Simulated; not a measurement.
# Effect of pressure 3 GPa on Mg2Si

Start from Mg₂Si (space group Fm-3m, No. 225; a = 6.338 Å).

It is then changed as follows: a hydrostatic pressure of 3 GPa.

The values are results of r2SCAN, PAW, 500 eV (no spin-orbit coupling), not measurements. k-mesh 9×9×9 (Γ-centred); smearing 0.05 eV (Fermi–Dirac).

* **Volume per atom**: 20.24 Å³ (base 21.22 Å³)
* **Density**: 2.10 g/cm³ (base 2.00 g/cm³)
* **Lattice parameter a**: 6.239 Å (base 6.338 Å)
* **Shortest interatomic distance**: 2.702 Å (base 2.744 Å)
* **Enthalpy H = E + PV relative to the base's energy**: +0.39 eV/atom
* **Band gap**: 0.39 eV (base 0.45 eV)
* **Gap character**: indirect, Γ → X (base indirect, Γ → X)
* **Smallest direct gap**: 2.49 eV (base 2.48 eV)
* **Mean gap deformation potential ΔEg/Δln V**: +1.2 eV
* **Width of the top valence band**: 2.85 eV (base 2.74 eV)
* **Electron mass**: 0.56 mₑ along k, 0.19 mₑ across (at X) (base 0.56 mₑ along k, 0.19 mₑ across (at X))
* **Hole mass (degenerate bands, along [100])**: 0.19, 0.34, 0.34 mₑ (at Γ) (base 0.17, 0.34, 0.34 mₑ (at Γ))

Final structure:

```
Mg2Si
1.0
    0.00000     3.11974     3.11974
    3.11974     0.00000     3.11974
    3.11974     3.11974     0.00000
Si Mg
1 2
Direct
  0.00000   0.00000   0.00000
  0.25000   0.25000   0.25000
  0.75000   0.75000   0.75000
```

Load acts through the strain it causes; cell and atoms are relaxed under it. Masses are band curvatures over ±0.01 Å⁻¹ around the edge. Along k means along the line from Γ to the band edge. Stability against distortions was not tested.
